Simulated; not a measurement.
# HfS3 with two functionals, uniaxial stress, 2 GPa compression along x

The reference is HfS$_{3}$ (space group P2_1/m, No. 11; a cell from a computed database, its experimental status unchecked; layered, stacked along the Cartesian z axis).

```xyz
8
Lattice="5.0536 0.0000 0.0000 0.0000 3.5799 0.0000 -1.1033 0.0000 8.8322" Properties=species:S:1:pos:R:3 pbc="T T T"
Hf     0.7107     2.6850     5.7977
Hf     3.2396     0.8950     3.0345
S      4.2709     2.6850     1.4661
S     -0.3207     0.8950     7.3661
S      0.7105     0.8950     3.9341
S      3.2397     2.6850     4.8981
S      1.7752     0.8950     7.3296
S      2.1750     2.6850     1.5026
```

Cartesian axes are those of the cell as printed.

(Cell as relaxed with PBE-D3(BJ).)

Levels (PAW): PBE-D3(BJ) (420 eV, no spin-orbit coupling); r2SCAN+rVV10 (500 eV, no SOC).

Each level relaxes its own structure.

| base | PBE-D3(BJ) | r2SCAN+rVV10 |
|---|---|---|
| volume per atom | 19.97 Å³ | 20.44 Å³ |
| band gap | 1.03 eV | 1.42 eV |

The change: uniaxial stress, 2 GPa compression along x, with the cell and atoms free to relax against it.

```csv
quantity,PBE-D3(BJ),r2SCAN+rVV10
"strain response (xx, yy, zz)","(−1.62, +0.21, +0.24) %",___
energy relative to the base (free energy F),+2.0 meV/atom,___
```

Question: Predict the r2SCAN+rVV10 column.

Answer: 
- strain response (xx, yy, zz), r2SCAN+rVV10: (−1.59, +0.21, +0.26) %
- energy relative to the base (free energy F), r2SCAN+rVV10: +2.0 meV/atom

The two agree on the energy relative to the base. Neither level is exact; r2SCAN+rVV10 is the comparison here, not a measurement.

With Hf present, leaving out spin-orbit coupling can change the band edges. Beyond what the load breaks, stability against distortions was not tested.
